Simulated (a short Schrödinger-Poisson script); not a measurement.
Structure: MOS inversion layer, ZrO2 on p-type Si(110), at 150 K.

From the gate side: 3.5 nm ZrO2; 890 nm Si, acceptors 2.3e17 cm⁻³.

Constants are typed, rounded textbook-type inputs, not results; the design itself was drawn at random and stands for no fabricated device. ZrO2: permittivity 25, conduction-band edge (eV) 1.45, gap (eV) 5.7, electron mass (mₑ) 0.3. Si: permittivity 11.7, conduction-band edge (eV) 0, gap (eV) 1.124, Nv at 300 K (cm⁻³) 3.1e19.

Channel valleys (confinement mass, in-plane density-of-states mass, number): Δ4 0.315, 0.324, 4; Δ2 0.19, 0.417, 2. At the gate the conduction-band edge of layer 1 lies 1.5 eV − eVg above the Fermi level of the channel; the field vanishes at the back. Gaps are held at their typed values at every temperature. Mesh 0.03 nm at interfaces.

Solved with a short Schrödinger-Poisson script written for these runs: 1D Poisson equation in equilibrium, electrons quantum, Hartree (BenDaniel-Duke, 12 states a valley, the channel's in-plane mass for all, wave functions ending at the dielectric), parabolic valleys, classical holes, full ionisation, no traps, pinning or gate leakage.

| Vg (V) | electrons (cm⁻²) | C (μF/cm²) | Δ4 E0 (meV from the Fermi level) | Δ2 E0 (meV from the Fermi level) |
|---|---|---|---|---|
| 0.1 | 3.71e9 | 0.173 | 99.3 | 118.1 |
| 0.15 | 9.81e10 | 0.923 | 56.9 | 76.2 |
| 0.2 | 5.72e11 | 2.09 | 33.6 | 54.1 |
| 0.25 | 1.30e12 | 2.56 | 22.2 | 44.4 |
| 0.3 | 2.14e12 | 2.81 | 14.9 | 38.9 |
| 0.35 | 3.05e12 | 2.98 | 9.4 | 35.3 |
| 0.4 | 4.00e12 | 3.10 | 4.9 | 32.6 |
| 0.45 | 4.98e12 | 3.21 | 1.0 | 30.5 |
| 0.5 | 6.00e12 | 3.29 | -2.4 | 28.8 |
| 0.55 | 7.04e12 | 3.36 | -5.6 | 27.4 |
| 0.6 | 8.10e12 | 3.43 | -8.5 | 26.2 |
| 0.65 | 9.18e12 | 3.49 | -11.3 | 25.1 |
| 0.7 | 1.03e13 | 3.54 | -14.0 | 24.1 |
| 0.75 | 1.14e13 | 3.59 | -16.6 | 23.2 |
| 0.8 | 1.25e13 | 3.63 | -19.1 | 22.3 |

Gate voltages with under 1e9 electrons/cm² are left out.

Problem. At Vg = 0.8 V the lowest Δ4 subband lies at -19.1 meV from the Fermi level. How many electrons does it hold, and what share of all?

Solution. The two-dimensional density of states is g m/(πħ²) = 5.41e11 cm⁻² meV⁻¹ (both spins), kT = 12.9 meV, so n = D kT ln(1 + exp(−E/kT)) = 1.18e13 cm⁻², 0.94 of the 1.25e13 cm⁻² in all.

Problem. Compare the slope of the sheet density between 0.7 and 0.8 V with the geometric capacitance of the layers between gate and channel.

Solution. q Δn/ΔV = 3.52 μF/cm²; ε0/Σ(t/ε) = 6.32 μF/cm². The ratio is 0.56: the channel acts as a further capacitance in series.
